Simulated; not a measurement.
Starting geometry of a relaxation of a model of amorphous In₂₄O₃₈Ti, as a machine-learned potential (CHGNet) left it. It is a model cell: composition and starting density were chosen by hand, and all elements were melted together.

```
CELL_PARAMETERS angstrom
      9.61750     0.00000     0.00000
      0.00000     9.61750     0.00000
      0.00000     0.00000     9.61750
ATOMIC_POSITIONS crystal
  In 0.48734 0.02833 0.76809
  In 0.97718 0.95929 0.26388
  In 0.68496 0.59165 0.15182
  In 0.16020 0.30747 0.33933
  In 0.58620 0.97165 0.12552
  In 0.74901 0.15857 0.62376
  In 0.69988 0.46842 0.52948
  In 0.03682 0.45902 0.69784
  In 0.26636 0.71945 0.70385
  In 0.62189 0.80278 0.47296
  In 0.36770 0.33123 0.64314
  In 0.97769 0.69424 0.98346
  In 0.25470 0.82578 0.10118
  In 0.72508 0.37415 0.87427
  In 0.25691 0.16492 0.03973
  In 0.47787 0.18026 0.36115
  In 0.78352 0.23960 0.23010
  In 0.64129 0.72182 0.83499
  In 0.34276 0.51616 0.97928
  In 0.29430 0.93642 0.44183
  In 0.88704 0.03375 0.92466
  In 0.36767 0.58258 0.34932
  In 0.92788 0.83012 0.63398
  In 0.13679 0.11609 0.71664
  O  0.68996 0.14218 0.85627
  O  0.33630 0.18163 0.81946
  O  0.87314 0.82258 0.41832
  O  0.39212 0.65796 0.14807
  O  0.25578 0.36534 0.11228
  O  0.65864 0.78208 0.04910
  O  0.56843 0.52867 0.93667
  O  0.38362 0.98532 0.02396
  O  0.37728 0.37400 0.42051
  O  0.16843 0.91191 0.63543
  O  0.88470 0.49397 0.41508
  O  0.38650 0.73570 0.50886
  O  0.27329 0.49705 0.75847
  O  0.05936 0.65340 0.59223
  O  0.15002 0.53004 0.33522
  O  0.64956 0.96315 0.62448
  O  0.71556 0.67262 0.63106
  O  0.14216 0.29552 0.58311
  O  0.57886 0.36023 0.68047
  O  0.44774 0.81397 0.79328
  O  0.15528 0.82604 0.31017
  O  0.04725 0.90268 0.05671
  O  0.68556 0.25191 0.43108
  O  0.85511 0.82261 0.84378
  O  0.60376 0.59825 0.35859
  O  0.91837 0.51959 0.87146
  O  0.51105 0.93689 0.33458
  O  0.56869 0.18849 0.16618
  O  0.77561 0.40097 0.09175
  O  0.90884 0.66134 0.18884
  O  0.80619 0.03213 0.13475
  O  0.19755 0.69074 0.93000
  O  0.84325 0.35126 0.67676
  O  0.39298 0.10486 0.55876
  O  0.26636 0.11641 0.28129
  O  0.92914 0.04784 0.68336
  O  0.06393 0.16635 0.91991
  O  0.98119 0.17813 0.31082
  Ti 0.98942 0.63449 0.36727
```

Calculation: PBE, scalar-relativistic without spin-orbit coupling (plane waves to 420 eV, PAW). Sampling: the zone centre alone; Fermi-Dirac width 0.02 eV; no spin polarisation. The cell may change its shape at fixed volume.

Cut-offs for bonds: In-In 3.12 Å, In-O 2.68 Å, In-Ti 3.12 Å, O-O 1.58 Å, O-Ti 2.49 Å, Ti-Ti 3.12 Å. Two cations that share two anions don't count as bonded, nor two that share one unless they lie closer than In-In 3.04 Å, In-Ti 3.04 Å, Ti-Ti 3.04 Å.

Q: What does the relaxation do?

A: The energy falls by 6 meV/atom in 9 steps, and the largest force component goes from 0.30 to 0.018 eV/Å. Self-consistency was reached. Stress components of up to 0.6 GPa stay. Mean coordination at one set of cut-offs (metal atoms count anions alone where O, N, F or Cl are present): In 5.46 to 5.38, O 3.58 to 3.53, Ti 5.00 to 5.00.

Q: Which 6 atoms move most, and how (Å, apart from the cell's own change and a common shift)?

A: 
```
atom     dx     dy     dz
----  -----  -----  -----
In6    0.32  -0.07  -0.17
In4   -0.12  -0.12   0.28
O62   -0.17  -0.10   0.27
In1    0.21   0.09  -0.20
In15   0.26   0.11   0.04
O29    0.25   0.11  -0.05
```
